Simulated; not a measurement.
Unnamed-code run on PbSe2 (I4/mcm, 6 atoms in the cell): self-consistent single point

Level of theory: LDA (PW92), PAW files made with PBE (plane waves; the unnamed code).

The input file:

Unnamed-code input:
```yaml
# PbSe2
crystal:
  lattice:
    - [-3.220499, 3.220499, 3.880343]
    - [3.220499, -3.220499, 3.880343]
    - [3.220499, 3.220499, -3.880343]
  atoms:
    - { symbol: Pb, position_ang: [0.000000, 0.000000, 1.940171] }
    - { symbol: Pb, position_ang: [0.000000, -0.000000, 5.820514] }
    - { symbol: Se, position_ang: [0.836170, 4.056669, 0.000000] }
    - { symbol: Se, position_ang: [2.384329, -0.836170, 3.880343] }
    - { symbol: Se, position_ang: [2.384329, 0.836170, 0.000000] }
    - { symbol: Se, position_ang: [0.836170, 2.384329, 3.880343] }
kpoints:
  mp_grid:
    grid: [4, 4, 4]
hamiltonian:
  xc: lda
  pseudopotentials:
    paw: { folder: ./paw }
    kind: paw
scf:
  occupations:
    method: gaussian
    width: 0.0147 Ry
output:
  forces: true
  eigenvalues: true
  stress: true
```

Log, with long lists cut:

```
WARN basis.ecutwfc = 420 eV, the default
Pseudopotentials: kind: paw
Pseudopotential: Pb, paw, valence charge 14
Pseudopotential: Se, paw, valence charge 16
Crystal: 6 atoms, lattice volume = 160.982 Å³
Basis set: ecut = 420 eV, 3109 PW (Γ)
Bands: 56, of which v1, the nominal top of the filled ones, is band 46 counted from 1 (45 counted from 0)
Symmetry: 16 space group operations
Space group: I4/mcm (ITA 140), of the structure as read, at distance tolerance 5.4e-5 Å
k-points: 13 of 64
PAW frozen core: Pb, regenerated for the run's functional, and the local potential with it
PAW frozen core: Se, regenerated for the run's functional, and the local potential with it
Initial density: superposition of atomic densities (chi_scale 0.1, normalization cell, long waves kept (reshape's long-wave potential 0.00 eV rms))
Initial wavefunctions: pseudopotential atomic-orbital guess
Eigensolver: davidson
Functional: x = slater, c = lda
SCF iter   1: F=—  HF=-44743.328495 eV  |F-HF|=—  |Δ(HF+E_count)|=         —  Δρ=2.33e-2  dr2=6.80e-1  ethr=3.10e-3  ⟨swp⟩=7.3  Hψ=2805  notcnv=0
all-band conjugate gradients solve this SCF's bands
preconditioner: auto → Kerker (q_TF=auto, 2.485 Å⁻¹)
SCF iter   2: F=—  HF=-44743.178644 eV  |F-HF|=—  |Δ(HF+E_count)|=   1.50e-1  Δρ=1.39e-2  dr2=2.57e-1  ethr=7.39e-4  ⟨swp⟩=1.1  Hψ=846  notcnv=0  defer=11
SCF iter   3: F=—  HF=-44743.106713 eV  |F-HF|=—  |Δ(HF+E_count)|=   7.19e-2  Δρ=2.05e-3  dr2=5.14e-3  ethr=2.79e-4  ⟨swp⟩=2.0  Hψ=1003  notcnv=0  defer=11
SCF iter   4: F=—  HF=-44743.106939 eV  |F-HF|=—  |Δ(HF+E_count)|=   2.26e-4  Δρ=7.56e-4  dr2=8.68e-4  ethr=5.59e-6  ⟨swp⟩=2.0  Hψ=1296  notcnv=0  defer=11
SCF iter   5: F=—  HF=-44743.106469 eV  |F-HF|=—  |Δ(HF+E_count)|=   4.70e-4  Δρ=2.60e-4  dr2=1.33e-4  ethr=9.44e-7  ⟨swp⟩=2.0  Hψ=1298  notcnv=0  defer=11
SCF iter   6: F=—  HF=-44743.106475 eV  |F-HF|=—  |Δ(HF+E_count)|=   5.31e-6  Δρ=1.26e-4  dr2=2.98e-5  ethr=1.44e-7  ⟨swp⟩=3.0  Hψ=1321  notcnv=0  defer=11
SCF iter   7: F=—  HF=-44743.106476 eV  |F-HF|=—  |Δ(HF+E_count)|=   1.13e-6  Δρ=2.79e-5  dr2=2.14e-6  ethr=3.24e-8  ⟨swp⟩=2.0  Hψ=888  notcnv=0  defer=11
SCF iter   8: F=—  HF=-44743.106476 eV  |F-HF|=—  |Δ(HF+E_count)|=   5.20e-8  Δρ=1.06e-5  dr2=2.45e-7  ethr=2.32e-9  ⟨swp⟩=2.1  Hψ=966  notcnv=0  defer=11
SCF iter   9: F=-44743.106476 eV  HF=-44743.106476 eV  |F-HF|=2.60e-9  |Δ(HF+E_count)|=   6.70e-8  Δρ=3.25e-6  dr2=1.27e-8  ethr=1.09e-10  ⟨swp⟩=10.2  Hψ=3241  notcnv=0
SCF 1 converged in 9 iterations: F = -44743.106476 eV  dr2 = 1.27e-8
SCF converged after 9 iterations
Free energy (F): -44743.106476 eV
Harris-Foulkes:  -44743.106476 eV  (|F-HF|=2.60e-9)
Internal energy: -44743.096376 eV  (E = F + TS)
E sigma→0 (E₀):  -44743.101426 eV
Entropy (-TS):   -0.010100 eV (-1.683 meV/atom)
Fermi energy:    8.658875 eV
--- Per-component energies (eV) ---
  E_band       = -1656.477201
  E_kinetic    = 1026.209093
  E_local      = -12693.366941  (includes V_loc(G=0)·N_el)
  E_nonlocal   = -781.054643
  E_hartree    = 6373.729747
  E_xc         = -747.789474
  E_vxc        = -639.587712  (∫ρ·V_xc dr)
  E_paw        = -28358.652098  (= ΣΔE_a)
  E_vpaw       = -1316.132385  (= ΣTr[D̂ρ^β])
  E_aug_tail   = -0.001507  (compensation charges beyond the density's cutoff)
  E_ewald      = -9570.884746
  E_core_change = 8.714191  (= ΣΔE_core)
  E_smearing   = -0.010100  (= −TS)
  E_closure    = -0.000000  (closes the sum)
  Σ components = -44743.106476   (vs F -44743.106476, Δ=0.00e0)
--- Forces (eV/Å), atoms counted from 1 ---
  atom   1  Pb    -0.00000000     0.00000000     0.00000000
  atom   2  Pb    -0.00000000    -0.00000000     0.00000000
  atom   3  Se     0.15557038     0.15557038    -0.00000000
  atom   4  Se    -0.15557038    -0.15557038     0.00000000
  atom   5  Se    -0.15557038     0.15557038     0.00000000
  atom   6  Se     0.15557038    -0.15557038     0.00000000
  max |Σ_I F_I| component: 2.78e-17 eV/Å
--- Stress (GPa, compression-positive) ---
       -2.595312       0.000000      -0.000000
        0.000000      -2.595312       0.000000
        0.000000       0.000000      -2.571507
  P = ⅓ Tr σ = -2.5874 GPa (-25.874 kbar)
  The stress holds the Pulay correction. Without it, at fixed plane waves, as pw.x and ABINIT print it: P = -2.6130 GPa
--- Band table (eV; the first three rows and the last of 13) ---
  k-point 0: bands = ["-39.5571", "-39.5565", "-39.4751", "-39.4751", "-39.4742", "-39.4742", "-39.4518", "-39.4516", "-39.4503", "-39.4499", "-39.4268", "-39.4268", "-39.2785", "-39.2785", "-39.2769", "-39.2765", "-39.2762", "-39.2759", "-39.2740", [...]
  k-point 1: bands = ["-39.5569", "-39.5567", "-39.4752", "-39.4751", "-39.4742", "-39.4741", "-39.4518", "-39.4517", "-39.4502", "-39.4500", "-39.4268", "-39.4268", "-39.2785", "-39.2785", "-39.2768", "-39.2766", "-39.2761", "-39.2760", "-39.2740", [...]
  k-point 2: bands = ["-39.5568", "-39.5568", "-39.4754", "-39.4754", "-39.4739", "-39.4739", "-39.4518", "-39.4517", "-39.4501", "-39.4501", "-39.4268", "-39.4268", "-39.2785", "-39.2785", "-39.2767", "-39.2766", "-39.2761", "-39.2760", "-39.2740", [...]
  k-point 12: bands = ["-39.5571", "-39.5565", "-39.4751", "-39.4751", "-39.4742", "-39.4742", "-39.4518", "-39.4517", "-39.4503", "-39.4499", "-39.4268", "-39.4268", "-39.2785", "-39.2785", "-39.2768", "-39.2765", "-39.2761", "-39.2760", [...]
```

The run converged in 9 iterations.

The starting cell comes from a database of computed structures (which also holds hypothetical and non-ambient phases and stackings), without a prior relaxation at this level. Its lattice was rescaled by a random factor within 2.5 % of one. Spin-orbit coupling is off. The unnamed code's pressure includes its estimate of the finite-basis (Pulay) stress. The run gives no clean gap (levels at the Fermi energy touch, overlap or are partly filled at this smearing), which alone does not show that the compound is a metal.
